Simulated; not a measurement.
The parent structure is Au in the fcc (Cu type) structure (space group Fm-3m, No. 225; relaxed with 0.1 eV smearing).

```
CELL_PARAMETERS angstrom
      0.00000     2.04148     2.04148
      2.04148     0.00000     2.04148
      2.04148     2.04148     0.00000
ATOMIC_POSITIONS crystal
  Au 0.00000 0.00000 0.00000
```

Cartesian axes are those of the cell as printed.

All numbers come from PBEsol, spin-orbit coupling left out.

For the base:

```
Item                                Value
-----------------------------  ----------
Pressure                          0.0 GPa
Shortest interatomic distance  5.456 bohr
```

It is then changed as follows: tensor shear ε_xy = +1.71 % (engineering shear γ = 0.0342); the atoms relax in the strained cell.

Q: Estimate the effect on the pressure.

A: The pressure (mean of the normal stresses, compression positive) goes from zero to 0.2 GPa.

Q: How does this affect the energy relative to the base?

A: The energy rises by 2.3 meV/atom.

Q: What happens to the shortest interatomic distance?

A: The shortest interatomic distance shrinks by 0.093 bohr, from 5.456 bohr to 5.363 bohr.

Stability against distortions was not tested.
